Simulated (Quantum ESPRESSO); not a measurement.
Quantum ESPRESSO is run on Gd (P6_3/mmc, 2 atoms in the cell), and the run fails. The aim is a self-consistent single point with DFT, LDA (PZ), plane waves, SSSP 1.1.2 efficiency (PBE) pseudopotentials.

Input:

```fortran
&CONTROL
   calculation = 'scf'
   prefix = 'scf'
   outdir = './tmp'
   pseudo_dir = './'
   tprnfor = .true.
   tstress = .true.
/
&SYSTEM
   ibrav = 0
   nat = 2
   ntyp = 1
   ecutwfc = 50
   ecutrho = 400
   occupations = 'smearing'
   smearing = 'gaussian'
   degauss = 0.019992
   nspin = 2
   starting_magnetization(1) = 0.389
   input_dft = 'pz'
   mixing_beta = 0.2
/
&ELECTRONS
   conv_thr = 1.0d-10
/
ATOMIC_SPECIES
Gd   157.2500  Gd.GGA-PBE-paw-v1.0.UPF
CELL_PARAMETERS {angstrom}
   3.6903677475     0.0000000000     0.0000000000
  -1.8451838738     3.1959522187     0.0000000000
   0.0000000000     0.0000000000     5.9802130000
ATOMIC_POSITIONS {crystal}
Gd    0.3333333333    0.6666666667    0.2500000000
Gd    0.6666666667    0.3333333333    0.7500000000
K_POINTS {automatic}
7 7 4  0 0 0
```

Output (repeated stretches shortened):

```
     This program is part of the open-source Quantum ESPRESSO suite
     for quantum simulation of materials; please cite

 %%%%%%%%%%%%%%%%%%%%%%%%%%%%%%%%%%%%%%%%%%%%%%%%%%%%%%%%%%%%%%%%%%%%%%%%%%%%%%
     Error in routine  read_namelists (1):
      bad line in namelist &system: "   mixing_beta = 0.2" (error could be in the previous line)
 %%%%%%%%%%%%%%%%%%%%%%%%%%%%%%%%%%%%%%%%%%%%%%%%%%%%%%%%%%%%%%%%%%%%%%%%%%%%%%

     stopping ...
```

Question: From the messages shown, name the fault and mend the input.

Answer: The fault is a keyword in the wrong namelist. Each namelist knows its own keys alone. To fix it, move `mixing_beta` from `&SYSTEM` to `&ELECTRONS`. The program stopped before any SCF iteration.

The input it was made from, which has this keyword in its right place, differs as follows (other fixes are possible):
```diff
    input_dft = 'pz'
-   mixing_beta = 0.2
 /
 &ELECTRONS
    conv_thr = 1.0d-10
+   mixing_beta = 0.2
 /
```

With that input, the run converged in 55 iterations: free energy E − TS -18199.3883 eV; Fermi level (on the code's own zero) 12.28 eV; pressure 0.53 GPa; size of the cell's spin moment 8.00 μB; site moments (μB, in the program's spheres or projections) Gd 5.09, Gd 5.09 (DFT, LDA (PZ), plane waves, SSSP 1.1.2 efficiency (PBE) pseudopotentials).

On that input: the starting cell comes from a database of computed structures (which also holds hypothetical and non-ambient phases and stackings), without a prior relaxation at this level. Its lattice was rescaled by a random factor within 2.5 % of one. The run converged on a wrong magnetic state: in ferromagnetic Gd the seven 4f spins of each atom are parallel, which gives a far larger moment than the 8.00 μB per cell found here. The absolute magnetization is 15.9 μB, so regions of opposite spin remain. The energy, Fermi level and pressure belong to this state, not to the ground state of Gd. The cause is the band count: the input leaves `nbnd` unset, and the default gave 22 bands per spin for 36 electrons. With every majority-spin band filled, the moment can't exceed 8 μB per cell. Ferromagnetic Gd needs a larger `nbnd`. The f electrons are in the valence without U or exact exchange, which can misplace them near the Fermi level. Spin-orbit terms, which matter for f shells, are left out.
